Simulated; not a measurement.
System: interstitial O in quartz-type GeO2 (charge state -2). Calculation: PBE, PAW (plane waves to 420 eV).

Cell of 72 host sites held at the relaxed PBE lattice; the Γ point alone; Fermi-Dirac width 0.01 eV, spin-restricted; finite-size errors left in. Energies are static. The host's phase is taken as given; its stability against other phases was not computed. The charge state is imposed; whether it is stable for some Fermi level was not computed. Sites that were not tried may lie lower.

Barriers: single points on a 2×2×2 k-point mesh shifted by half a step along c at the bands' geometries.

Relaxed starting cell (atoms counted from 1):

```yaml
crystal:
  lattice:
    - [10.18037, 0.00000, 0.00000]
    - [-5.09018, 8.81646, 0.00000]
    - [0.00000, 0.00000, 11.53484]
  atoms:
    - { symbol: Ge, position: [0.01590, 0.23017, 0.16505] }
    - { symbol: Ge, position: [0.99428, 0.23075, 0.67245] }
    - { symbol: Ge, position: [0.00650, 0.72580, 0.16615] }
    - { symbol: Ge, position: [0.00131, 0.72766, 0.66692] }
    - { symbol: Ge, position: [0.49316, 0.23722, 0.15993] }
    - { symbol: Ge, position: [0.48998, 0.22253, 0.67135] }
    - { symbol: Ge, position: [0.50580, 0.72669, 0.16734] }
    - { symbol: Ge, position: [0.48866, 0.72593, 0.66324] }
    - { symbol: Ge, position: [0.27386, 0.29283, 0.98572] }
    - { symbol: Ge, position: [0.26494, 0.27301, 0.50595] }
    - { symbol: Ge, position: [0.27350, 0.75791, 0.99345] }
    - { symbol: Ge, position: [0.27685, 0.78081, 0.49589] }
    - { symbol: Ge, position: [0.76722, 0.26404, 0.00198] }
    - { symbol: Ge, position: [0.76213, 0.26728, 0.50040] }
    - { symbol: Ge, position: [0.77462, 0.76603, 0.99907] }
    - { symbol: Ge, position: [0.76868, 0.77309, 0.50304] }
    - { symbol: Ge, position: [0.22816, 0.00756, 0.33008] }
    - { symbol: Ge, position: [0.21774, 0.99381, 0.84667] }
    - { symbol: Ge, position: [0.22973, 0.50283, 0.33319] }
    - { symbol: Ge, position: [0.23914, 0.48296, 0.84055] }
    - { symbol: Ge, position: [0.73652, 0.00483, 0.33217] }
    - { symbol: Ge, position: [0.72348, 0.99342, 0.83479] }
    - { symbol: Ge, position: [0.72638, 0.50137, 0.33293] }
    - { symbol: Ge, position: [0.73803, 0.49539, 0.83478] }
    - { symbol: O, position: [0.16796, 0.20691, 0.12773] }
    - { symbol: O, position: [0.13129, 0.18798, 0.61769] }
    - { symbol: O, position: [0.15246, 0.69384, 0.11906] }
    - { symbol: O, position: [0.14767, 0.70233, 0.61171] }
    - { symbol: O, position: [0.64183, 0.20275, 0.12110] }
    - { symbol: O, position: [0.62489, 0.17954, 0.61067] }
    - { symbol: O, position: [0.65377, 0.69494, 0.12137] }
    - { symbol: O, position: [0.63889, 0.69467, 0.61855] }
    - { symbol: O, position: [0.29190, 0.44945, 0.45868] }
    - { symbol: O, position: [0.23383, 0.44912, 0.00044] }
    - { symbol: O, position: [0.30283, 0.95813, 0.45071] }
    - { symbol: O, position: [0.30897, 0.94074, 0.95252] }
    - { symbol: O, position: [0.79029, 0.44650, 0.45684] }
    - { symbol: O, position: [0.81523, 0.44908, 0.95501] }
    - { symbol: O, position: [0.79863, 0.95171, 0.45818] }
    - { symbol: O, position: [0.79644, 0.94104, 0.95449] }
    - { symbol: O, position: [0.35150, 0.05708, 0.21084] }
    - { symbol: O, position: [0.33249, 0.05197, 0.71794] }
    - { symbol: O, position: [0.37115, 0.55196, 0.22722] }
    - { symbol: O, position: [0.32381, 0.56039, 0.69441] }
    - { symbol: O, position: [0.87002, 0.05191, 0.22088] }
    - { symbol: O, position: [0.84504, 0.04805, 0.71338] }
    - { symbol: O, position: [0.85637, 0.55008, 0.21678] }
    - { symbol: O, position: [0.85167, 0.54672, 0.70813] }
    - { symbol: O, position: [0.45321, 0.31546, 0.03999] }
    - { symbol: O, position: [0.44392, 0.30844, 0.55632] }
    - { symbol: O, position: [0.45350, 0.79677, 0.04753] }
    - { symbol: O, position: [0.45701, 0.81752, 0.54274] }
    - { symbol: O, position: [0.93449, 0.27328, 0.04668] }
    - { symbol: O, position: [0.93901, 0.29983, 0.55055] }
    - { symbol: O, position: [0.95180, 0.79350, 0.04488] }
    - { symbol: O, position: [0.94679, 0.80418, 0.55039] }
    - { symbol: O, position: [0.19810, 0.15345, 0.38181] }
    - { symbol: O, position: [0.15716, 0.10284, 0.91869] }
    - { symbol: O, position: [0.20630, 0.65742, 0.37474] }
    - { symbol: O, position: [0.21347, 0.64939, 0.86783] }
    - { symbol: O, position: [0.70412, 0.15322, 0.37416] }
    - { symbol: O, position: [0.68980, 0.13854, 0.88250] }
    - { symbol: O, position: [0.70323, 0.65440, 0.37872] }
    - { symbol: O, position: [0.70299, 0.64149, 0.87896] }
    - { symbol: O, position: [0.05255, 0.36158, 0.28113] }
    - { symbol: O, position: [0.04470, 0.35358, 0.78967] }
    - { symbol: O, position: [0.05306, 0.85163, 0.28565] }
    - { symbol: O, position: [0.04559, 0.83764, 0.79344] }
    - { symbol: O, position: [0.54799, 0.35615, 0.28546] }
    - { symbol: O, position: [0.57093, 0.33114, 0.79596] }
    - { symbol: O, position: [0.55934, 0.85847, 0.28291] }
    - { symbol: O, position: [0.54732, 0.84376, 0.78824] }
    - { symbol: O, position: [0.33797, 0.37500, 0.83903] }
```
Cell charge -2.

End state 1 differs by these moves (Å; atoms that move under 0.15 Å are left out):

| atom | element | Δx | Δy | Δz |
|---|---|---|---|---|
| 2 | Ge | 0.09 | -0.12 | -0.22 |
| 5 | Ge | 0.17 | -0.07 | 0.08 |
| 6 | Ge | -0.13 | 0.14 | -0.14 |
| 9 | Ge | 0.16 | -0.25 | 0.09 |
| 10 | Ge | 0.31 | 0.00 | 0.09 |
| 18 | Ge | 0.16 | 0.00 | -0.22 |
| 19 | Ge | 0.15 | -0.09 | 0.08 |
| 20 | Ge | -0.18 | 0.06 | -0.14 |
| 25 | O | -0.07 | -0.08 | -0.11 |
| 26 | O | -0.10 | -0.28 | -0.42 |
| 29 | O | 0.17 | 0.03 | 0.04 |
| 30 | O | 0.11 | 0.29 | 0.24 |
| 33 | O | 0.25 | 0.03 | 0.01 |
| 34 | O | 0.81 | -0.05 | -0.66 |
| 35 | O | -0.15 | -0.21 | 0.03 |
| 41 | O | 0.15 | -0.05 | 0.09 |
| 42 | O | 0.28 | -0.07 | -0.09 |
| 43 | O | -0.10 | -0.04 | -0.15 |
| 45 | O | -0.16 | 0.00 | -0.08 |
| 49 | O | 0.11 | -0.21 | 0.01 |
| 50 | O | 0.46 | -0.66 | -0.66 |
| 53 | O | 0.12 | 0.26 | 0.03 |
| 57 | O | 0.04 | 0.12 | -0.11 |
| 58 | O | 0.20 | 0.25 | -0.42 |
| 59 | O | 0.07 | -0.14 | 0.04 |
| 60 | O | -0.19 | -0.22 | 0.24 |
| 65 | O | 0.13 | -0.09 | 0.09 |
| 66 | O | 0.21 | -0.19 | -0.09 |
| 67 | O | -0.08 | 0.16 | -0.08 |
| 69 | O | -0.01 | 0.13 | -0.15 |
| 73 | O | 0.59 | -0.33 | -2.06 |

Give the forward and backward barriers to end state 1 at the level PBE, PAW.

forward 0.43 eV, backward 0.43 eV; at the saddle point atom 73 has neighbours 2 Ge at 1.87 Å. The saddle point's order was not checked, and it lies on a symmetry element of the cell, where a band can be held.
